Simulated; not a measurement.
Start of a relaxation of rock-salt TaN (1 1 1) on cubic SrTiO3 (1 1 1) (film strained to the substrate, started from cuts of the bulks and a machine-learned relaxation; slabs Sr6O18Ti5 and N12Ta12, which can lie off the formulas), prepared with a machine-learned potential:

```
CELL_PARAMETERS angstrom
      5.56747     0.00000     0.01318
      2.78373     4.82157    -0.01525
     -0.40455     1.49349    24.71110
ATOMIC_POSITIONS crystal
  Sr 0.66547 0.67500 0.05289
  O  0.15590 0.17416 0.01236
  O  0.13110 0.66339 0.03834
  O  0.67999 0.19932 0.03578
  Sr 0.34045 0.33355 0.13820
  Ti 0.00015 0.00216 0.08747
  O  0.83985 0.85245 0.13283
  O  0.87196 0.33378 0.12717
  O  0.35170 0.84051 0.12568
  Sr 0.02413 0.98993 0.23042
  Ti 0.68356 0.65961 0.18447
  O  0.51644 0.47576 0.21752
  O  0.51858 0.97418 0.22484
  O  0.01964 0.47430 0.22404
  Sr 0.71402 0.62507 0.32502
  Ti 0.37079 0.31085 0.27846
  O  0.22287 0.13335 0.32153
  O  0.20518 0.64613 0.31155
  O  0.71374 0.15448 0.31431
  Sr 0.42309 0.26282 0.42075
  Ti 0.06655 0.94602 0.37167
  O  0.87560 0.77184 0.40265
  O  0.91007 0.24499 0.41660
  O  0.39293 0.73409 0.41125
  Sr 0.13017 0.91415 0.50704
  Ti 0.78553 0.60039 0.46486
  O  0.66535 0.37826 0.52003
  O  0.57711 0.91204 0.49780
  O  0.11362 0.47126 0.49846
  N  0.95339 0.34280 0.62264
  N  0.63223 0.00837 0.62074
  N  0.28295 0.69883 0.61384
  N  0.01846 0.94740 0.71264
  N  0.65053 0.67970 0.71228
  N  0.29448 0.31781 0.71193
  N  0.01711 0.61636 0.80794
  N  0.67746 0.28722 0.81239
  N  0.33222 0.96657 0.80503
  N  0.98840 0.31294 0.90619
  N  0.72776 0.89128 0.90895
  N  0.39584 0.58250 0.90622
  Ta 0.97010 0.66537 0.65839
  Ta 0.61788 0.35585 0.59383
  Ta 0.30759 0.00041 0.65874
  Ta 0.97111 0.30218 0.75752
  Ta 0.66508 0.99208 0.75843
  Ta 0.35207 0.60575 0.75858
  Ta 0.02347 0.93756 0.85681
  Ta 0.67990 0.62844 0.85284
  Ta 0.35530 0.27084 0.85887
  Ta 0.13251 0.55014 0.96210
  Ta 0.72780 0.20050 0.95606
  Ta 0.32953 0.96455 0.94484
```

Calculation: PBE (plane waves to 420 eV, PAW). No spin–orbit coupling; the runs are not spin-polarised. Its k-point mesh 6×6×1, Fermi–Dirac width 0.05 eV.

Held fixed: cell quantities a, b, gamma; free forces relaxed under 0.04 eV/Å.

### Question
What does it relax into, and how much energy is released?

### Answer
The energy falls by 1.797 eV, and the end has space group P1.

```
CELL_PARAMETERS angstrom
      5.56731    -0.00030    -0.04414
      2.78363     4.82138    -0.05076
     -0.66010     1.46043    25.16890
ATOMIC_POSITIONS crystal
  Sr 0.58576 0.66664 0.05771
  O  0.19009 0.17614 0.99861
  O  0.10551 0.65993 0.03929
  O  0.72799 0.19121 0.02968
  Sr 0.27247 0.32100 0.14384
  Ti 0.93089 0.99034 0.09337
  O  0.75920 0.84456 0.13192
  O  0.79634 0.32263 0.13082
  O  0.27750 0.83644 0.13026
  Sr 0.96957 0.97550 0.23402
  Ti 0.62175 0.64489 0.18794
  O  0.46210 0.46394 0.21994
  O  0.46587 0.96206 0.22655
  O  0.96444 0.46499 0.22466
  Sr 0.66494 0.60883 0.32579
  Ti 0.32072 0.29490 0.28090
  O  0.17660 0.11900 0.32172
  O  0.16034 0.63062 0.31209
  O  0.66623 0.14237 0.31467
  Sr 0.38657 0.24477 0.41922
  Ti 0.02474 0.92797 0.37349
  O  0.83202 0.76058 0.40006
  O  0.87806 0.22897 0.41675
  O  0.35443 0.71659 0.41027
  Sr 0.11270 0.89681 0.51006
  Ti 0.75859 0.58683 0.46463
  O  0.66268 0.37529 0.52307
  O  0.54671 0.90553 0.49340
  O  0.09161 0.47729 0.49258
  N  0.99985 0.36655 0.61989
  N  0.66735 0.03061 0.61955
  N  0.30803 0.71747 0.61481
  N  0.03938 0.98930 0.71236
  N  0.69021 0.67531 0.70721
  N  0.34275 0.34597 0.71114
  N  0.09317 0.61761 0.80824
  N  0.73624 0.28970 0.81281
  N  0.35453 0.99247 0.80277
  N  0.06089 0.31327 0.89816
  N  0.80847 0.89877 0.91306
  N  0.45083 0.56753 0.90398
  Ta 0.99953 0.69154 0.65717
  Ta 0.65266 0.37941 0.59691
  Ta 0.34682 0.01969 0.66313
  Ta 0.00397 0.33969 0.75561
  Ta 0.70520 0.00350 0.75702
  Ta 0.40091 0.63677 0.75608
  Ta 0.09815 0.93732 0.86229
  Ta 0.73694 0.64911 0.84984
  Ta 0.43146 0.25334 0.86007
  Ta 0.12954 0.55896 0.96433
  Ta 0.80157 0.25392 0.95470
  Ta 0.44390 0.91485 0.94342
```
